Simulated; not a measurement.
Starting geometry of a relaxation of a model of amorphous Al28O43Ag2, as a machine-learned potential (CHGNet) left it. It is a model cell: composition and starting density were chosen by hand, and all elements were melted together.

```xyz
73
Lattice="9.3285 0.0000 0.0000 0.0000 9.3285 0.0000 0.0000 0.0000 9.3285" Properties=species:S:1:pos:R:3 pbc="T T T"
Al     8.9275     6.4253     8.9810
Al     7.7199     8.2038     7.0278
Al     0.9143     4.1905     5.4514
Al     3.3419     3.3067     3.9642
Al     6.6904     7.2314     1.7709
Al     5.1565     1.6490     1.4548
Al     9.0271     3.7652     8.4957
Al     4.1910     4.6350     0.8715
Al     0.3601     0.6869     9.2214
Al     2.1694     6.5916     3.7902
Al     3.3914     8.2280     1.1195
Al     7.9184     6.1749     4.5680
Al     3.7354     3.4515     7.1382
Al     5.5436     1.3578     5.8782
Al     4.9819     7.9482     4.0371
Al     0.8243     7.5790     5.8115
Al     5.5379     4.8389     5.3749
Al     5.4390     8.6343     8.5614
Al     0.3828     8.1729     2.2326
Al     2.7137     2.2588     0.7234
Al     0.7586     2.0750     3.0804
Al     7.3539     0.7121     3.3209
Al     2.8214     0.5179     7.5141
Al     6.1756     5.4948     8.2757
Al     1.6117     5.0380     1.6331
Al     7.9183     2.9392     5.6283
Al     2.5736     0.0825     4.6159
Al     7.1968     1.4410     8.2147
O      0.0015     3.4125     6.7851
O      3.5145     7.7122     2.9720
O      1.3708     8.7769     0.8692
O      0.0776     7.2344     7.4974
O      2.5499     6.9397     5.5186
O      5.2457     7.8611     0.8849
O      5.5047     6.4801     4.8113
O      6.6976     2.5980     6.9763
O      9.3146     3.0826     4.3100
O      2.5968     3.8173     5.7971
O      7.8499     5.0747     8.3516
O      0.3654     5.8167     4.9969
O      2.5434     4.8067     3.3335
O      6.4786     7.2057     7.9550
O      6.4428     8.5230     3.1022
O      4.9896     4.8052     7.1068
O      8.2097     7.7936     5.3677
O      0.9363     6.4692     2.4175
O      1.7570     9.3213     6.2279
O      5.8694     0.9940     9.2958
O      1.8324     1.5049     8.6385
O      7.4180     6.0470     2.8819
O      9.0255     0.6586     2.6215
O      4.0363     1.7101     6.9363
O      2.3456     1.7325     3.8719
O      8.2928     7.5599     0.9434
O      8.5483     2.2451     9.2574
O      8.4785     0.1656     8.0431
O      3.4803     3.5257     8.9249
O      5.7884     5.2143     0.6339
O      0.6523     5.0033     0.0954
O      7.1822     1.4080     4.9169
O      6.2132     0.0506     7.0142
O      1.3874     3.0414     1.6793
O      3.6291     8.5546     8.4472
O      3.0328     5.9669     0.8395
O      4.1128     3.1629     1.9643
O      3.6111     0.7824     1.3719
O      1.2104     8.3648     3.9328
O      4.4088     0.1157     4.8607
O      7.2883     4.6182     5.2789
O      4.9076     3.2437     4.8236
O      6.5480     1.9350     2.3972
Ag     7.1294     3.9863     2.4487
Ag     2.7563     6.3680     7.7624
```

All values below come from PBE, scalar-relativistic without spin-orbit coupling (plane waves to 420 eV, PAW). Sampling: the zone centre alone; Fermi-Dirac width 0.02 eV; no spin polarisation. The cell may change its volume and shape.

Bonds are counted up to Al-Al 2.66 Å, Al-O 2.28 Å, Al-Ag 2.93 Å, O-O 1.58 Å, O-Ag 2.53 Å, Ag-Ag 3.19 Å. Two cations that share two anions don't count as bonded, nor two that share one unless they lie closer than Al-Al 2.59 Å, Al-Ag 2.85 Å, Ag-Ag 3.10 Å.

Problem. What does the relaxation do?

Solution. The energy falls by 25 meV/atom in 28 steps, and the largest force component goes from 0.30 to 0.026 eV/Å. The run converged. The volume changes by +0.7 %, to 817.5 Å³, and the cell leaves its cubic shape: its vectors become (9.55, -0.35, -0.06), (-0.35, 8.78, 0.00) and (-0.06, 0.00, 9.76) Å (the energy change holds a step of up to some meV/atom where a fresh plane-wave basis is taken at the new cell). Stress components of up to 0.1 GPa stay. Mean coordination at one set of cut-offs (metal atoms count anions alone where O, N, F or Cl are present): Al 4.50 to 4.46, O 3.05 to 3.02, Ag 2.50 to 2.50.

Problem. How do the atoms move (Å, apart from the cell's own change and a common shift)?

Solution. 
| atom | dx | dy | dz |
|---|---|---|---|
| O38 | -0.13 | 0.37 | 0.86 |
| O31 | -0.42 | 0.65 | 0.03 |
| O41 | -0.10 | -0.12 | 0.69 |
| Al20 | -0.37 | -0.59 | 0.02 |
| Al2 | -0.60 | 0.03 | -0.35 |
| O32 | 0.55 | 0.27 | 0.29 |
| Al11 | 0.38 | -0.44 | 0.31 |
| O57 | 0.20 | -0.39 | 0.36 |
| O35 | 0.08 | 0.20 | 0.48 |
| Al9 | -0.23 | -0.03 | -0.47 |
| O33 | 0.02 | 0.46 | -0.20 |
| O30 | 0.24 | -0.42 | 0.09 |
| O67 | 0.23 | 0.06 | -0.43 |
| O56 | -0.34 | -0.07 | -0.31 |
| Ag73 | 0.24 | -0.02 | -0.38 |
| Al13 | -0.09 | -0.06 | 0.40 |
| O65 | 0.24 | 0.05 | 0.32 |
| O61 | -0.37 | 0.02 | -0.15 |
| O44 | 0.12 | -0.16 | 0.25 |
| Al17 | 0.07 | 0.03 | 0.31 |
| Al3 | 0.31 | 0.01 | -0.06 |
| O51 | -0.14 | -0.07 | 0.26 |
| Al25 | -0.03 | -0.10 | -0.29 |
| Al7 | 0.01 | 0.08 | -0.29 |
| O47 | -0.18 | 0.19 | -0.14 |
| O55 | -0.04 | 0.01 | -0.29 |
| O66 | -0.02 | -0.28 | 0.01 |
| O64 | 0.16 | -0.15 | 0.16 |
| O49 | -0.09 | -0.02 | -0.25 |
| O71 | 0.00 | -0.12 | -0.24 |
| Al4 | 0.20 | -0.03 | -0.18 |
| Al16 | 0.00 | 0.08 | 0.25 |
| Al14 | -0.17 | 0.17 | -0.10 |
| Ag72 | 0.25 | -0.07 | 0.01 |
| O45 | 0.10 | -0.06 | 0.22 |
| O48 | -0.14 | 0.12 | -0.17 |
| Al8 | 0.13 | -0.14 | 0.16 |
| O46 | 0.12 | -0.11 | -0.17 |
| O68 | -0.03 | 0.14 | -0.19 |
| O60 | -0.19 | 0.06 | -0.12 |
| Al28 | -0.15 | 0.04 | -0.16 |
| O50 | 0.19 | 0.09 | 0.09 |
| O59 | 0.07 | 0.02 | -0.20 |
| O29 | -0.01 | 0.11 | -0.18 |
| Al12 | 0.20 | 0.00 | 0.00 |
| Al1 | 0.15 | 0.13 | -0.04 |
| Al18 | -0.19 | 0.00 | -0.07 |
| O70 | -0.11 | 0.08 | 0.15 |
| O63 | -0.11 | -0.09 | -0.12 |
| Al23 | -0.12 | -0.09 | -0.11 |
| O40 | 0.15 | 0.12 | 0.00 |
| O58 | 0.13 | 0.04 | 0.13 |
| Al24 | 0.08 | -0.03 | 0.16 |
| O42 | -0.17 | 0.04 | 0.01 |
| O43 | -0.10 | -0.15 | 0.02 |
| O39 | 0.06 | 0.14 | -0.09 |
| O36 | 0.03 | 0.06 | -0.15 |
| Al15 | -0.02 | -0.03 | 0.16 |
| Al6 | -0.08 | -0.02 | -0.14 |
| O34 | 0.13 | 0.02 | -0.05 |
| Al22 | -0.13 | 0.02 | -0.03 |
| Al19 | -0.04 | 0.10 | -0.09 |
| O62 | 0.11 | -0.06 | 0.04 |
| Al5 | 0.06 | -0.11 | -0.02 |
| O52 | -0.10 | 0.00 | -0.05 |
| Al26 | 0.04 | 0.04 | -0.10 |
| Al21 | 0.01 | -0.02 | 0.11 |
| Al10 | -0.10 | 0.01 | 0.00 |
| O54 | 0.05 | -0.04 | -0.03 |
| O69 | -0.02 | 0.06 | -0.03 |
| O53 | 0.00 | 0.05 | 0.04 |
| Al27 | 0.00 | -0.05 | 0.03 |
| O37 | 0.05 | 0.02 | 0.01 |
